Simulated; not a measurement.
Structure of amorphous Ta27N22 (periodic cell):

```yaml
crystal:
  lattice:
    - [8.49918, 0.00000, 0.00000]
    - [0.00000, 8.49918, 0.00000]
    - [0.00000, 0.00000, 8.49918]
  atoms:
    - { symbol: Ta, position: [0.14578, 0.65097, 0.03584] }
    - { symbol: Ta, position: [0.84346, 0.16632, 0.31416] }
    - { symbol: Ta, position: [0.92427, 0.15301, 0.69240] }
    - { symbol: Ta, position: [0.43450, 0.26115, 0.06115] }
    - { symbol: Ta, position: [0.54956, 0.96542, 0.83455] }
    - { symbol: Ta, position: [0.93436, 0.78249, 0.59398] }
    - { symbol: Ta, position: [0.76393, 0.19512, 0.00383] }
    - { symbol: Ta, position: [0.51163, 0.62365, 0.95172] }
    - { symbol: Ta, position: [0.62975, 0.98745, 0.51761] }
    - { symbol: Ta, position: [0.04072, 0.90764, 0.25223] }
    - { symbol: Ta, position: [0.55923, 0.64888, 0.57538] }
    - { symbol: Ta, position: [0.20865, 0.03903, 0.87580] }
    - { symbol: Ta, position: [0.78627, 0.46911, 0.16329] }
    - { symbol: Ta, position: [0.90147, 0.49166, 0.83754] }
    - { symbol: Ta, position: [0.85238, 0.43977, 0.51447] }
    - { symbol: Ta, position: [0.29064, 0.88540, 0.47657] }
    - { symbol: Ta, position: [0.07585, 0.30487, 0.05898] }
    - { symbol: Ta, position: [0.19312, 0.20454, 0.34687] }
    - { symbol: Ta, position: [0.73023, 0.76337, 0.25420] }
    - { symbol: Ta, position: [0.43233, 0.58435, 0.26790] }
    - { symbol: Ta, position: [0.52744, 0.29489, 0.39310] }
    - { symbol: Ta, position: [0.43053, 0.91210, 0.14869] }
    - { symbol: Ta, position: [0.58148, 0.31153, 0.74034] }
    - { symbol: Ta, position: [0.23628, 0.35011, 0.66940] }
    - { symbol: Ta, position: [0.23613, 0.69405, 0.73017] }
    - { symbol: Ta, position: [0.86616, 0.87671, 0.95570] }
    - { symbol: Ta, position: [0.12220, 0.57010, 0.37350] }
    - { symbol: N, position: [0.85108, 0.92800, 0.40051] }
    - { symbol: N, position: [0.78279, 0.93901, 0.71455] }
    - { symbol: N, position: [0.97887, 0.09948, 0.92741] }
    - { symbol: N, position: [0.66252, 0.53950, 0.37298] }
    - { symbol: N, position: [0.13133, 0.93158, 0.65974] }
    - { symbol: N, position: [0.51541, 0.81279, 0.37284] }
    - { symbol: N, position: [0.63890, 0.83244, 0.03363] }
    - { symbol: N, position: [0.66797, 0.42374, 0.94837] }
    - { symbol: N, position: [0.00822, 0.72075, 0.84806] }
    - { symbol: N, position: [0.41793, 0.51957, 0.73627] }
    - { symbol: N, position: [0.72332, 0.22190, 0.54196] }
    - { symbol: N, position: [0.31427, 0.47205, 0.06621] }
    - { symbol: N, position: [0.30456, 0.40990, 0.43251] }
    - { symbol: N, position: [0.06345, 0.54003, 0.61638] }
    - { symbol: N, position: [0.34011, 0.82900, 0.92551] }
    - { symbol: N, position: [0.24014, 0.75757, 0.24981] }
    - { symbol: N, position: [0.59729, 0.12967, 0.19843] }
    - { symbol: N, position: [0.76789, 0.61510, 0.67360] }
    - { symbol: N, position: [0.38496, 0.17970, 0.79766] }
    - { symbol: N, position: [0.99064, 0.36528, 0.30231] }
    - { symbol: N, position: [0.24218, 0.09442, 0.12618] }
    - { symbol: N, position: [0.40158, 0.09905, 0.46323] }
```

All values below come from PBE, scalar-relativistic without spin-orbit coupling (plane waves to 420 eV, PAW). Neutral PBE cell, which sets pressure and energy at the relaxed geometry: sampling: a 2×2×2 Γ-centred mesh; Fermi-Dirac width 0.1 eV; no spin polarisation, though the count of electrons is odd. The usual formal charges leave 69 electrons over, so the level spacing at the Fermi energy parts defect or band states and needn't be the band gap.

Preparation: random packing, a CHGNet melt and quench, and a DFT relaxation. N atoms were pushed apart under 1.9 Å during the dynamics, to hinder bonds among them. The hot cell started wider than the set density and was brought back towards it in steps. It is the lowest in DFT energy of 2 quenches. It is a model cell: composition and starting density were chosen by hand, and all elements were melted together. No dispersion term was used. Its density started from a set value of 15.03 and ended at 14.05 g/cm³. Cooling (nominally 300 K/ps over its main leg) ran many orders faster than in experiment, which tends to leave more defects and strain. Values belong to this one cell and scatter from quench to quench. The volume was free in the relaxation, at fixed shape.

Give the pressure, the energy against reference phases and the spacing of the highest filled and lowest empty levels.


| Property | Result |
|---|---|
| Pressure on a 2×2×2 Γ-centred mesh | 3.1 kbar |
| Largest force and stress component on that mesh (the relaxation ran on one k-point at (1/4, 1/4, 1/4)) | 0.36 eV/Å and 4.7 GPa |
| Energy relative to epsilon TaN + Ta2N (P-31m) (lowest mix at this level among the phases computed, not always the ambient ones) | 0.455 eV/atom |
| Level spacing at the Fermi energy on a 2×2×2 Γ-centred mesh (PBE) | within the smearing (under twice its width) |

Neighbours within Ta-Ta 3.12 Å, Ta-N 2.72 Å, N-N 1.70 Å count as bonded. Two cations that share two anions don't count as bonded, nor two that share one unless they lie closer than Ta-Ta 3.04 Å.
